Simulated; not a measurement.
Take GaSb in the zinc blende structure (space group F-43m, No. 216; a = 6.213 Å) as the base. Axes: x, y, z lie along the cube axes.

Calculations: PBE, no SOC.

Strains are applied to the cell and any free atomic positions relax.

One change was made to it. Results:

The energy rises by 1.8 meV/atom; the pressure (mean of the normal stresses, compression positive) is still 0.0 GPa.

Task: What was done to the base?
(A) tensor shear ε_xy = +0.57 %
(B) tensor shear ε_xy = +1.71 %
(C) tensor shear ε_xy = +1.14 %
(D) tensor shear ε_xy = +0.29 %

Result: C, tensor shear ε_xy = +1.14 %. For comparison, the energy relative to the base in the other runs: tensor shear ε_xy = +0.29 % gives +0.1 meV/atom; tensor shear ε_xy = +1.71 % gives +4.0 meV/atom; tensor shear ε_xy = +0.57 % gives +0.4 meV/atom.

Stability against distortions was not tested. All final runs are without spin polarisation.
